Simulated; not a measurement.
Consider Ge in the diamond structure (space group Fd-3m, No. 227).

```xyz
2
Lattice="0.0000 2.8808 2.8808 2.8808 0.0000 2.8808 2.8808 2.8808 0.0000" Properties=species:S:1:pos:R:3 pbc="T T T"
Ge     0.0000     0.0000     0.0000
Ge     1.4404     1.4404     1.4404
```

Cartesian axes are those of the cell as printed.

Level of theory: DFT with PBE, PAW potentials and a 420 eV plane-wave cutoff, spin-orbit coupling left out.

Strains are applied to the cell and any free atomic positions relax.

One change was made to it. Results:

The energy grows by 4.7 meV/atom; the pressure (mean of the normal stresses, compression positive) goes from zero to -1.4 GPa; the shortest interatomic distance rises by 0.021 Å, from 2.495 Å to 2.516 Å.

Question: What was done to the base?
(A) uniaxial strain ε_zz = +3.00 %
(B) uniaxial strain ε_zz = −3.00 %
(C) uniaxial strain ε_zz = +2.50 %
(D) uniaxial strain ε_zz = +0.50 %

Answer: C, uniaxial strain ε_zz = +2.50 %. For comparison, the energy relative to the base in the other runs: uniaxial strain ε_zz = +3.00 % gives +6.7 meV/atom; uniaxial strain ε_zz = −3.00 % gives +7.1 meV/atom; uniaxial strain ε_zz = +0.50 % gives +0.2 meV/atom.

No phonon test of stability was made. Gaps under 0.05 eV, about the width of the smearing, are given as zero.
